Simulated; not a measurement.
Structure of amorphous silicon oxynitride (Si$_{24}$O$_{36}$N$_{8}$) (periodic cell):

```
CELL_PARAMETERS angstrom
      9.82247     0.00000     0.00000
      0.00000     9.82247     0.00000
      0.00000     0.00000     9.82247
ATOMIC_POSITIONS crystal
  Si 0.19943 0.10120 0.06645
  Si 0.48299 0.14203 0.22846
  Si 0.22696 0.20190 0.66274
  Si 0.76553 0.13783 0.06672
  Si 0.99729 0.01419 0.29568
  Si 0.83711 0.55036 0.42630
  Si 0.48517 0.06699 0.72170
  Si 0.48305 0.93540 0.44770
  Si 0.05165 0.75689 0.40758
  Si 0.42893 0.33123 0.46580
  Si 0.75724 0.60551 0.84665
  Si 0.26574 0.54984 0.29885
  Si 0.07586 0.56187 0.05822
  Si 0.01604 0.99467 0.59824
  Si 0.97973 0.42157 0.66603
  Si 0.80082 0.61298 0.15295
  Si 0.15136 0.62091 0.81264
  Si 0.67366 0.43235 0.63388
  Si 0.37562 0.61597 0.04573
  Si 0.25656 0.87872 0.64116
  Si 0.76144 0.83038 0.33118
  Si 0.77035 0.94297 0.81812
  Si 0.32283 0.84540 0.90194
  Si 0.27714 0.35078 0.08052
  O  0.83539 0.97108 0.26997
  O  0.16055 0.63758 0.38964
  O  0.08709 0.87510 0.29701
  O  0.43945 0.99987 0.30088
  O  0.71064 0.74582 0.19823
  O  0.96276 0.47438 0.50126
  O  0.75437 0.77560 0.82123
  O  0.59867 0.11813 0.11377
  O  0.80978 0.00374 0.96843
  O  0.79727 0.49536 0.27153
  O  0.37392 0.18843 0.75810
  O  0.53446 0.35125 0.59141
  O  0.13767 0.51919 0.68399
  O  0.98573 0.07242 0.45331
  O  0.44818 0.74131 0.96124
  O  0.69606 0.54348 0.51074
  O  0.08100 0.83367 0.55829
  O  0.40821 0.44481 0.03099
  O  0.63029 0.86035 0.42871
  O  0.96609 0.64886 0.14839
  O  0.36858 0.46949 0.39840
  O  0.29187 0.25174 0.51629
  O  0.07209 0.10655 0.17985
  O  0.63397 0.52856 0.76608
  O  0.36967 0.64815 0.20922
  O  0.35578 0.84493 0.50815
  O  0.51524 0.25670 0.34193
  O  0.50574 0.05897 0.55683
  O  0.88683 0.97903 0.69994
  O  0.40231 0.92449 0.75980
  O  0.63483 0.04103 0.78698
  O  0.81098 0.34169 0.65414
  O  0.07742 0.27647 0.68790
  O  0.33542 0.20056 0.15778
  O  0.18354 0.25107 0.98219
  O  0.73482 0.57098 0.00910
  N  0.17462 0.03561 0.65502
  N  0.17090 0.45188 0.17899
  N  0.21710 0.62990 0.98043
  N  0.90538 0.51852 0.80562
  N  0.22428 0.77114 0.77162
  N  0.00313 0.57322 0.89525
  N  0.25960 0.96269 0.00405
  N  0.87986 0.72450 0.41135
```

Methods: PBE, scalar-relativistic without spin-orbit coupling; r2SCAN, scalar-relativistic without spin-orbit coupling; HSE06, scalar-relativistic without spin-orbit coupling. Neutral PBE cell, which sets geometry, pressure and energy: sampling: a 2×2×2 Γ-centred mesh; Fermi-Dirac width 0.02 eV; no spin polarisation. Exact exchange is cut at the faces of this 10 Å cell, which leaves hybrid gaps a finite-size error.

The cell was made by melting and quenching with the CHGNet potential and then relaxed with DFT. O and N atoms were pushed apart during the dynamics, to hinder bonds among them, yet N64 and N66 (atoms counted from 1 in the order listed) are bonded to each other in this cell, a defect. The hot cell started wider than the set density and was brought back towards it in steps. It is the lowest in DFT energy of 2 quenches. It is a model cell: composition and starting density were chosen by hand, and all elements were melted together. No dispersion term was used. A short ab initio anneal came between quench and relaxation. The quench was far faster than any real one, so the model tends to hold more defects than a real film. Values belong to this one cell and scatter from quench to quench. The volume was free in the relaxation, at fixed shape.

Task: Give the pressure and the spacing of the highest filled and lowest empty levels.

Result: 
| Property | Value |
|---|---|
| Pressure on a 2×2×2 Γ-centred mesh | -0.03 GPa |
| Largest force and stress component on that mesh (the relaxation ran on the zone centre alone) | 0.06 eV/Å and 2.8 GPa |
| Level gap on a 2×2×2 Γ-centred mesh (PBE) | 2.72 eV |
| Level gap at the zone centre (PBE) | 2.73 eV |
| Level gap at the zone centre (r2SCAN) | 3.19 eV |
| Level gap at the zone centre (HSE06) | 4.11 eV |
| Distance between the nearest levels spread over more than a fifth of the atoms or a third of the atoms of their main element (six at least) (PBE, zone centre) | 3.68 eV |

Task: At PBE and the zone centre, how localised are the states just below and above the Fermi level (participation number: the atoms over which a state spreads)?

Result: The highest filled state is spread over 4.6 atoms' worth, largest on N64, with weights by element (charge in smoothed Voronoi cells) N 0.73, Si 0.14, O 0.13. The lowest empty state is spread over 46.7 atoms' worth, largest on Si4, with weights by element (charge in smoothed Voronoi cells) O 0.45, Si 0.42, N 0.13.

At PBE the levels at the filled edge of the gap are localised (band-tail or defect states), and the nearest spread-out levels lie 3.7 eV apart at the zone centre.

Cut-offs for bonds: Si-Si 2.60 Å, Si-O 2.10 Å, Si-N 2.04 Å, O-O 1.58 Å, O-N 1.64 Å, N-N 1.70 Å. Two cations that share two anions don't count as bonded, nor two that share one unless they lie closer than Si-Si 2.38 Å.

Added carriers, by PBE, scalar-relativistic without spin-orbit coupling on the zone centre alone. Charged cells keep the cell fixed and stand in a uniform background, with no image correction, at a width of 0.01 eV; where the count is odd the moment is locked at 1 μB, unless the neutral cell bore moments. Each starts from the undistorted neutral geometry alone. PBE's self-interaction favours spread-out carriers, so it can miss traps that a hybrid finds.

Task: What happens at PBE when the cell takes an extra electron and the atoms relax?

Result: Relaxation lowers the charged cell by 0.86 eV. The largest moves are N66 0.67 Å, N62 0.53 Å, Si13 0.51 Å, N64 0.49 Å. The level that holds the added charge spreads over 5.5 atoms' worth, most on Si13 (weight 0.36): a localised (trapped) carrier, which neighbours of that atom can share. Bonds broken: Si13-N62. Made neutral again at that geometry, the cell lies +1.53 eV from the neutral start.

Task: What happens at PBE when the cell takes a hole and the atoms relax?

Result: Relaxation lowers the charged cell by 0.66 eV. The largest moves are N63 0.47 Å, N64 0.25 Å, O42 0.24 Å, O30 0.16 Å. The level that was emptied spreads over 4.5 atoms' worth, most on N64 (weight 0.35): a localised (trapped) carrier, which neighbours of that atom can share. No bond crosses its cut-off with a change of over 0.15 Å. Made neutral again at that geometry, the cell lies +0.78 eV from the neutral start.

A PBE run started with 1 μB on atoms that lack a bond or may hold spare charge lost its moments; other starts weren't tried.
